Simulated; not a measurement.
Base system: MgS in the rock salt structure (space group Fm-3m, No. 225; a = 5.2297 Å). Axes: x, y, z lie along the cube axes.

It is then changed as follows: tensor shear ε_xz = −0.87 % (engineering shear γ = -0.0174), atoms relaxed at fixed cell.

The values are results of PBE (PAW; 420 eV plane waves; no SOC), not measurements.

Give the band edges at the high-symmetry points of the new zone, measured from its valence-band maximum.


```json
[
 {"point": "Γ", "valence edge (eV)": "0.00", "conduction edge (eV)": "3.52"},
 {"point": "X", "valence edge (eV)": "-1.61", "conduction edge (eV)": "2.67"},
 {"point": "F₂", "valence edge (eV)": "-1.49", "conduction edge (eV)": "3.74"},
 {"point": "Σ₀", "valence edge (eV)": "-1.49", "conduction edge (eV)": "3.74"},
 {"point": "Y₀", "valence edge (eV)": "-1.32", "conduction edge (eV)": "3.88"},
 {"point": "U₀", "valence edge (eV)": "-1.32", "conduction edge (eV)": "3.88"},
 {"point": "R", "valence edge (eV)": "-0.66", "conduction edge (eV)": "4.39"},
 {"point": "W", "valence edge (eV)": "-2.39", "conduction edge (eV)": "5.11"},
 {"point": "S", "valence edge (eV)": "-0.58", "conduction edge (eV)": "4.50"},
 {"point": "T", "valence edge (eV)": "-1.72", "conduction edge (eV)": "2.68"}
]
```

The gap is 2.67 eV, indirect, Γ → X.

The cells carry an imposed strain or load. Whether these cells are dynamically stable was not tested. Labels are those of the standard path for the cell's own space group.
